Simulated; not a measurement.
A one-dimensional Ce body, 1 atoms a period, stretched and compressed along its axis from its relaxed period of 2.697 Å, atoms relaxed at each length.

```xyz
1
Lattice="11.0000 0.0000 0.0000 0.0000 11.0000 0.0000 0.0000 0.0000 2.6971" Properties=species:S:1:pos:R:3 pbc="T T T"
Ce     5.5000     5.5000     0.0000
```

Level of theory: PBE (plane waves to 420 eV, PAW). Mesh 1×1×92. Collinear spin, started with parallel moments, and moments remain. Periodic along z alone, with about 11 Å of vacuum beside it. A hypothetical model. Symmetry and one short period hold its shape; lower forms weren't sought. Pairing along the axis, which can open a gap, is among the distortions not tried. No Hubbard term is applied. Fermi–Dirac width 0.02 eV. Buckling under compression is shut out by symmetry and the short period. Energies are free energies at a Fermi–Dirac width of 0.02 eV, from the unstrained cell.

```
strain (%)  energy (meV a period)  axial force (nN)
----------  ---------------------  ----------------
-3.0                          +22             -0.85
-1.5                           +5             -0.42
0.0                             0             -0.01
+1.5                            ?                 ?
```

Problem. Fill in the missing entries.

Solution. 
- +1.5, energy (meV a period): +3
- +1.5, axial force (nN): +0.27
